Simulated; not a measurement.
# SnO2 with two functionals, uniaxial stress, 1 GPa compression along x

Consider SnO$_{2}$ in the rutile structure (space group P4_2/mnm, No. 136; a = 4.828 Å, c = 3.238 Å). Axes: x, y, z lie along a, b, c of the conventional cell.

(Cell as relaxed with PBE.)

Levels (PAW, earlier PAW set): PBE (420 eV, no spin-orbit coupling); r2SCAN (500 eV, without spin-orbit coupling).

Each level relaxes its own structure.

| base | PBE | r2SCAN |
|---|---|---|
| volume per atom | 12.58 Å³ | 12.08 Å³ |
| lattice parameter a | 4.828 Å | 4.759 Å |
| band gap | 0.68 eV | 1.79 eV |

One thing is altered: uniaxial stress, 1 GPa compression along x; all other stress components relax to zero.

| quantity | PBE | r2SCAN |
|---|---|---|
| gap character | direct at Γ | … |
| shift of the gap caused by the change | +0.02 eV | … |
| shortest interatomic distance | 2.089 Å | … |
| electron mass | 0.16 mₑ along z, 0.17 mₑ across (at Γ) | … |
| strain response (xx, yy, zz) | (−0.91, +0.53, +0.13) % | … |

Predict the r2SCAN column.


- gap character, r2SCAN: direct at Γ
- shift of the gap caused by the change, r2SCAN: +0.02 eV
- shortest interatomic distance, r2SCAN: 2.056 Å
- electron mass, r2SCAN: 0.20 mₑ along z, 0.23 mₑ across (at Γ)
- strain response (xx, yy, zz), r2SCAN: (−0.78, +0.47, +0.11) %

PBE's shortest interatomic distance lies 0.0337 Å above r2SCAN's (1.6 %); the two agree on the gap character and shift of the gap caused by the change. Neither level is exact; r2SCAN is the comparison here, not a measurement.

Masses are band curvatures over ±0.01 Å⁻¹ around the edge. Beyond what the load breaks, stability against distortions was not tested. The base started in Pnnm and relaxed to P4_2/mnm at this level. k-point labels follow each cell's own Brillouin zone.
